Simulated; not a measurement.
For WS2 (R3m, No. 160, 3 atoms in the cell; start mp-9813; a measured phase of this formula has another space group), PBE (PAW) gives:

| Quantity | Value |
|---|---|
| lattice parameter a | 3.188 Å |
| c axis length | 22.456 Å |
| cohesive energy | 5.67 eV/atom |

Question: What does r²SCAN (plane waves, PAW) give for the same quantities?

Answer: 
- lattice constant a: 3.183 Å (shrinks by 0.2 %)
- lattice parameter c: 19.672 Å (shrinks by 12 %)
- cohesive energy: 5.53 eV/atom (drops by 0.14 eV/atom)

Changes are worked out from the printed values.

The cohesive energies refer to free atoms in unlike states: the W atom was set to 4 μB under PBE and to 6 μB under r²SCAN (the real atom's ground state is the quintet, 4 μB). Part of the change in cohesive energy can come from this.

WS2 is layered, and neither level was given a dispersion correction. PBE alone hardly binds the layers, so its c axis is far too long.

Unless a cell is named, each level is at its own relaxed cell (PBE 21.96, r²SCAN 19.17 Å³/atom).

Levels without +SOC leave out spin–orbit coupling, which shifts energies and cells of such heavy elements.

The crystal itself was run without spin with PBE, r²SCAN; a magnetic state was not tried in these runs.

Caveats: the relaxation could not lower the start's symmetry, so the cell can be a saddle point above a distorted one (PBE, r²SCAN). The program's density-functional and Hartree–Fock values are scalar-relativistic unless marked +SOC, with PAW data made under PBE.

A start named mp-… is a Materials Project structure, which need not be a measured phase.
